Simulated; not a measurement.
Stackings of AgI, each relaxed in full; most need not occur in nature. Hexagonality is the share of layers with hexagonal neighbours. Left out are stackings that lost their coordination; one stacking stands for each hexagonality.

Levels used, each named beside its values: PBE (plane waves to 420 eV, PAW); HSE06 (plane waves to 420 eV, PAW). Geometries and values that name no level are of the first. Scalar-relativistic, without spin–orbit coupling; PBE gaps are too small against experiment; with elements this heavy it can move edges by tenths of an eV. HSE06 ran on meshes of its own (6×6×6, 6×6×3, 6×6×2, 6×6×1); its edges and gaps are taken over the mesh and over extra points off it, mostly where PBE has its edges.

```json
[
 {"polytype (h, c layers)": "3C (c)", "hexagonality (%)": "0", "energy over the cubic stacking (meV/atom)": "0.0"},
 {"polytype (h, c layers)": "8H (hcccccch)", "hexagonality (%)": "25.00", "energy over the cubic stacking (meV/atom)": "0.2"},
 {"polytype (h, c layers)": "7H (hcccchc)", "hexagonality (%)": "28.60", "energy over the cubic stacking (meV/atom)": "0.2"},
 {"polytype (h, c layers)": "6H (hcchcc)", "hexagonality (%)": "33.30", "energy over the cubic stacking (meV/atom)": "0.3"},
 {"polytype (h, c layers)": "15R (hcchc)", "hexagonality (%)": "40.00", "energy over the cubic stacking (meV/atom)": "0.3"},
 {"polytype (h, c layers)": "12R (hcch)", "hexagonality (%)": "50.00", "energy over the cubic stacking (meV/atom)": "0.4"},
 {"polytype (h, c layers)": "7H (hccchhh)", "hexagonality (%)": "57.10", "energy over the cubic stacking (meV/atom)": "0.5"},
 {"polytype (h, c layers)": "9R (hch)", "hexagonality (%)": "66.70", "energy over the cubic stacking (meV/atom)": "withheld"},
 {"polytype (h, c layers)": "2H (hh)", "hexagonality (%)": "100.0", "energy over the cubic stacking (meV/atom)": "0.8"}
]
```

Task: Fit y = a + b x to the rows shown by least squares, with x the second column and y the third, and predict the withheld row.

Result: The fit gives a = 0.00 and b = 0.00813, with a root-mean-square miss of 0.02 on the rows shown. At x = 66.70 it predicts 0.5; the run gives 0.5, a miss of 0.0.
